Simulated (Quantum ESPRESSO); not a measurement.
Worked example: self-consistent single point of BeBr2 (Ibam, 6 atoms in the cell) in Quantum ESPRESSO.

Computed with PBEsol, GBRV 1.5 ultrasoft (PBESOL) pseudopotentials (plane waves; Quantum ESPRESSO 7.5).

```
CELL_PARAMETERS angstrom
     -2.86657     5.29006     2.77871
      2.86657    -5.29006     2.77871
      2.86657     5.29006    -2.77871
ATOMIC_POSITIONS crystal
  Be 0.25000 0.25000 0.00000
  Be 0.75000 0.75000 0.00000
  Br 0.11339 0.20952 0.32291
  Br 0.88661 0.79048 0.67709
  Br 0.38661 0.70952 0.09613
  Br 0.61339 0.29048 0.90387
```

Reference input (self-consistent single point, DFT, PBEsol, plane waves, GBRV 1.5 ultrasoft (PBESOL) pseudopotentials): ecutwfc = 40 Ry; ecutrho = 200 Ry; occupations = smearing; smearing = gaussian; degauss = 0.00147 Ry; potentials = {Be: be_pbesol_v1.4.uspp.F.UPF, Br: br_pbesol_v1.4.uspp.F.UPF}; K_POINTS = automatic 5 5 5 0 0 0; conv_thr = 1e-08 Ry. This run's input differs from it in these lines:

```diff
@@ -36,3 +36,3 @@
 K_POINTS {automatic}
-5 5 5  0 0 0
+5 5 5  1 1 1
```

Output, abridged:

```
     Self-consistent Calculation

     iteration #  1     ecut=    40.00 Ry     beta= 0.70

     Threshold (ethr) on eigenvalues was too large:
     Diagonalizing with lowered threshold

     total energy              =    -218.67931424 Ry
     estimated scf accuracy    <       0.05764120 Ry

     iteration #  2     ecut=    40.00 Ry     beta= 0.70

     total energy              =    -218.68952209 Ry
     estimated scf accuracy    <       0.00319360 Ry

     iteration #  3     ecut=    40.00 Ry     beta= 0.70
     c_bands:  2 eigenvalues not converged
     c_bands:  1 eigenvalues not converged
     c_bands:  1 eigenvalues not converged
     c_bands:  1 eigenvalues not converged
     c_bands:  1 eigenvalues not converged
     c_bands:  2 eigenvalues not converged
     c_bands:  1 eigenvalues not converged
     c_bands:  2 eigenvalues not converged

     total energy              =    -218.69159367 Ry
     estimated scf accuracy    <       0.00068671 Ry

   [... 12 blocks of this kind left out ...]

     iteration # 16     ecut=    40.00 Ry     beta= 0.70

     total energy              =    -218.69190629 Ry
     estimated scf accuracy    <       0.00000002 Ry

     iteration # 17     ecut=    40.00 Ry     beta= 0.70
     End of self-consistent calculation

     the Fermi energy is     1.6190 ev

!    total energy              =    -218.69190629 Ry
     estimated scf accuracy    <          8.9E-09 Ry
     smearing contrib. (-TS)   =      -0.00000000 Ry
     internal energy E=F+TS    =    -218.69190629 Ry

     convergence has been achieved in  17 iterations

     Forces acting on atoms (cartesian axes, Ry/au):

     atom    1 type  1   force =     0.00000000    0.00000000    0.00000000
     atom    2 type  1   force =    -0.00000000   -0.00000000    0.00000000
     atom    3 type  2   force =    -0.00338785   -0.00324237    0.00000000
     atom    4 type  2   force =     0.00338785    0.00324237    0.00000000
     atom    5 type  2   force =    -0.00338785    0.00324237    0.00000000
     atom    6 type  2   force =     0.00338785   -0.00324237    0.00000000

     Total force =     0.009379     Total SCF correction =     0.000275

          total   stress  (Ry/bohr**3)                   (kbar)     P=       -4.43
  -0.00002285   0.00000000   0.00000000           -3.36        0.00        0.00
   0.00000000  -0.00002204   0.00000000            0.00       -3.24        0.00
   0.00000000   0.00000000  -0.00004552            0.00        0.00       -6.70

   JOB DONE.
```

The run converged in 17 iterations. Against the reference run the free energy stays essentially unchanged (within 1 meV/atom), the pressure stays at -0.44 GPa, the largest force goes from 0.125 to 0.121 eV/Å and the gap on the mesh goes from 5.138 to 5.285 eV. The change in force is about as large as this run's SCF correction to the forces (0.000275 Ry/au in total), so it can't be put down to the mesh without a tighter conv_thr.

The starting cell comes from a database of computed structures (which also holds hypothetical and non-ambient phases and stackings), without a prior relaxation at this level. Another mesh or the band path of this cell gives a smaller gap, so this value is not converged in the mesh.

Cost on one core of a shared machine: roughly 4 min.
